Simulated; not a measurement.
**A computed series for Au: element substitutions**

Consider Au in the fcc (Cu type) structure (space group Fm-3m, No. 225; a = 4.083 Å).

Each row replaces one element on all its sites; cell and atoms are relaxed.

Levels (PAW, earlier PAW set): PBEsol (420 eV, no spin-orbit coupling); r2SCAN (500 eV, no spin-orbit coupling); PBEsol+SOC (420 eV, noncollinear with spin-orbit coupling).

Pressures by level, all at the geometries relaxed with PBEsol:

```
case      PBEsol   r2SCAN  PBEsol+SOC
-------  -------  -------  ----------
base     0.0 GPa  5.1 GPa    -1.5 GPa
Au → Ag  0.0 GPa  4.2 GPa    -0.2 GPa
Au → H   0.0 GPa  0.5 GPa     0.0 GPa
Au → P   0.0 GPa  4.8 GPa     0.0 GPa
```

Single points use the geometry relaxed with PBEsol. Their cutoffs differ, which shifts pressures a little. Differences between runs with and without spin-orbit coupling are approximate. No phonon test of stability was made. As relaxed here, H and P are hypothetical phases: at zero pressure real hydrogen is molecular, and phosphorus isn't fcc. Both were run without spin polarisation.
